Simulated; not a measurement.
Consider Zr in the hcp (Mg type) structure (space group P6_3/mmc, No. 194; a = 3.244 Å, c = 5.158 Å; relaxed with 0.1 eV smearing).

Structures relaxed with r2SCAN, no SOC.

Base:

Simulated powder pattern, Cu Kα1, λ = 1.54056 Å (kinematic, ideal powder, no thermal factors, no anomalous dispersion; the 14 strongest lines at most, above 2 %, up to 2θ = 90°):

```csv
2θ (°),I/Imax (%),hkl
31.82,24,(100)
34.76,25,(002)
36.38,100,(101)
47.84,15,(102)
56.70,18,(110)
63.37,19,(103)
66.50,2.8,(200)
68.25,21,(112)
69.26,15,(201)
73.36,2.8,(004)
77.27,3.6,(202)
82.18,3.1,(104)
```

It is then changed as follows: an isotropic linear strain of −1.50 %, atoms relaxed at fixed cell.

Problem. Where do the lines fall after the change?

Solution. 
Simulated powder pattern, Cu Kα1, λ = 1.54056 Å (kinematic, ideal powder, no thermal factors, no anomalous dispersion; the 14 strongest lines at most, above 2 %, up to 2θ = 90°):

```
2θ (°)  I/Imax (%)    hkl
------  ----------  -----
32.32           24  (100)
35.30           25  (002)
36.96          100  (101)
48.61           15  (102)
57.64           18  (110)
64.45           19  (103)
67.65          2.8  (200)
69.43           20  (112)
70.47           15  (201)
74.67          2.8  (004)
78.67          3.6  (202)
83.71          3.1  (104)
```

The indices refer to the base's conventional cell; one index is shown for lines that coincide.

Whether these cells are dynamically stable was not tested. All final runs are without spin polarisation.
